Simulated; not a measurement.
**Converging the k-point mesh: Pt3Ti (P4mm, 4 atoms in the cell)**

```yaml
crystal:
  lattice:
    - [3.93960, 0.00000, 0.00000]
    - [0.00000, 3.93960, 0.00000]
    - [0.00000, 0.00000, 3.93960]
  atoms:
    - { symbol: Ti, position: [0.00000, 0.00000, 0.01269] }
    - { symbol: Pt, position: [0.00000, 0.50000, 0.50000] }
    - { symbol: Pt, position: [0.50000, 0.00000, 0.50000] }
    - { symbol: Pt, position: [0.50000, 0.50000, 0.00000] }
```

Method: PBE (plane waves, PAW).

Base settings: basis.ecutwfc = 420 eV; kpoints.mp_grid.grid = 8 8 8; hamiltonian.xc = pbe; hamiltonian.pseudopotentials = {kind: paw} (the program's default PAW files); scf.occupations.method = gaussian; scf.occupations.width = 0.1 eV.

The second cell is the first with its lattice scaled by 0.98.

Only quantities that move along the ladder and can be compared are tabulated.

The count of work is k-points × plane waves × bands × iterations; it is no time. 

The starting cell has typed, rounded lattice constants, without a prior relaxation at this level. Its lattice was rescaled by up to half a per cent. One atom was moved a little off its site on purpose. Spin polarisation is off. The program's pressure includes its estimate of the finite-basis (Pulay) stress.

| kpoints.mp_grid.grid | free energy less the last step's (meV/atom) | energy of the compressed cell less the first (meV/atom) | pressure (GPa) | largest difference of a force vector from the last step's (eV/Å) | count of work / last |
|---|---|---|---|---|---|
| 2 2 2 | 223.92 | 61.46 | 2.83 | 0.069 | 0.0054 |
| 3 3 3 | 34.46 | 64.62 | 3.31 | 0.014 | 0.0061 |
| 4 4 4 | -1.66 | 53.10 | 1.34 | 0.026 | 0.012 |
| 5 5 5 | 2.72 | 54.03 | 1.58 | 0.004 | 0.012 |
| 6 6 6 | 1.54 | 54.12 | 1.57 | 0.008 | 0.027 |
| 7 7 7 | 1.55 | 54.40 | 1.62 | 0.003 | 0.027 |
| 8 8 8 | 0.49 | 54.59 | 1.66 | 0.001 | 0.051 |
| 9 9 9 | -0.21 | 54.54 | 1.65 | 0.005 | 0.051 |
| 10 10 10 | -0.73 | 54.50 | 1.63 | 0.003 | 0.086 |
| 11 11 11 | -0.28 | 54.40 | 1.61 | 0.001 | 0.086 |
| 12 12 12 | 0.17 | 54.36 | 1.61 | 0.003 | 0.13 |
| 15 15 15 | -0.15 | 54.59 | 1.64 | 0.000 | 0.20 |
| 16 16 16 | -0.08 | 54.60 | 1.65 | 0.000 | 0.28 |
| 18 18 18 | 0.06 | 54.53 | 1.63 | 0.002 | 0.37 |
| 20 20 20 | 0.06 | 54.60 | 1.65 | 0.000 | 0.49 |
| 22 22 22 | -0.06 | 54.59 | 1.64 | 0.000 | 0.64 |
| 25 25 25 | 0.05 | 54.57 | 1.64 | 0.000 | 0.80 |
| 27 27 27 | 0.00 | 54.60 | 1.65 | 0.000 | 1.0 |

Coarsest kpoints.mp_grid.grid that holds the forces within 0.005 eV/Å of the last step, with all finer ones: 7 7 7, at 0.027 of the last step's count of work; the step before is off by 0.008 eV/Å.

Coarsest kpoints.mp_grid.grid that holds the energy of the compressed cell less the first within 1 meV/atom of the last step, with all finer ones: 5 5 5, at 0.012 of the last step's count of work; the step before is off by 1.5 meV/atom.

Coarsest kpoints.mp_grid.grid that holds the free energy within 2 meV/atom of the last step, with all finer ones: 6 6 6, at 0.027 of the last step's count of work; the step before is off by 2.7 meV/atom.

The energy difference between the two cells stays within 1 meV/atom of the last step's from 5 5 5 on, the total only from 8 8 8 on: much of the error is common to both cells and cancels.

Keys are those of the program.
